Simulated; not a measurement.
TaS₂ (P6₃/mmc, No. 194; undistorted form, which takes a superstructure on cooling), treated with PBE (PAW).

Numerical settings: plane-wave cutoff 520 eV, scalar-relativistic PAW data made under PBE.

Computed at the level's own relaxed cell.

**Question.** Give the computed equilibrium lattice constant a and lattice parameter c.

**Answer.** 
* **equilibrium lattice constant a**: 3.341 Å
* **lattice parameter c**: 13.907 Å

Note: the cell is over a tenth larger than the published one: the level's own overestimate first of all, though another phase or state, or a fault of the published cell, is possible; the cell has widely spaced layers and the level no dispersion term, so their spacing and the moduli can rest on weak binding.

Spin–orbit coupling is not included.

The result took around 4 core-minutes (rough).

The program is an electronic-structure code.
